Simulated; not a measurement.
Results of revPBE (PAW) for antifluorite Na2O.

Numerical settings: plane-wave cutoff 520 eV, 10×10×10 k mesh, Fermi–Dirac smearing 0.01 eV, scalar-relativistic PAW data made under PBE.

On both sides of the equilibrium volume: at 14.949 Å³/atom the pressure is 0.83 GPa and the direct gap at Γ 1.923 eV; at 15.559 Å³/atom they are -0.78 GPa and 1.778 eV. The fitted bulk modulus is 40.4 GPa.

Work out the volume deformation potential of this gap and its pressure coefficient, in two ways.

a_V = dE_g/d ln V = (1.778 − 1.923)/ln(15.559/14.949) = -3.63 eV. Since dP = −B d ln V, dE_g/dP = −a_V/B = 90 meV/GPa. Straight from the pressures: (1.923 − 1.778)/(0.83 − (-0.78)) = 90 meV/GPa. At this level and over this range the gap at Γ widens under pressure.
